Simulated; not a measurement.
**C: response to strain**

Consider C in the diamond structure (space group Fd-3m, No. 227).

```
C
1.0
    0.00000     1.78014     1.78014
    1.78014     0.00000     1.78014
    1.78014     1.78014     0.00000
C
2
Direct
  0.00000   0.00000   0.00000
  0.25000   0.25000   0.25000
```

Strains are applied to the cell and any free atomic positions relax.

All numbers come from an electronic-structure code, r2SCAN, PAW, cutoff 500 eV, without spin-orbit coupling.

Notes on the quantities. energy relative to the base: free energy F.

```json
[
 {"case": "base", "energy relative to the base": "0 meV/atom", "electron mass": "1.8 mₑ along k, 0.28 mₑ across (off the special points)", "pressure": "0.01 GPa"},
 {"case": "isotropic strain −3.00 %", "energy relative to the base": "+70 meV/atom", "electron mass": "1.6 mₑ along k, 0.27 mₑ across (off the special points)", "pressure": "48.62 GPa"},
 {"case": "isotropic strain −2.50 %", "energy relative to the base": "+48 meV/atom", "electron mass": "1.6 mₑ along k, 0.28 mₑ across (off the special points)", "pressure": "39.30 GPa"},
 {"case": "isotropic strain −2.00 %", "energy relative to the base": "+30 meV/atom", "electron mass": "1.7 mₑ along k, 0.27 mₑ across (off the special points)", "pressure": "30.51 GPa"},
 {"case": "isotropic strain −1.50 %", "energy relative to the base": "+17 meV/atom", "electron mass": "1.6 mₑ along k, 0.27 mₑ across (off the special points)", "pressure": "22.20 GPa"},
 {"case": "isotropic strain −1.00 %", "energy relative to the base": "+7.3 meV/atom", "electron mass": "1.6 mₑ along k, 0.27 mₑ across (off the special points)", "pressure": "14.36 GPa"},
 {"case": "isotropic strain −0.50 %", "energy relative to the base": "+1.8 meV/atom", "electron mass": "1.6 mₑ along k, 0.27 mₑ across (off the special points)", "pressure": "6.97 GPa"}
]
```

The levels and masses belong to the bands next to the band gap. Effective masses come from finite differences of ±0.01 Å⁻¹. Their uneven changes from row to row (1.6 to 1.8 mₑ along k) are numerical scatter and show no trend with strain. Along k means along the line from Γ to the band edge. Whether these cells are dynamically stable was not tested.
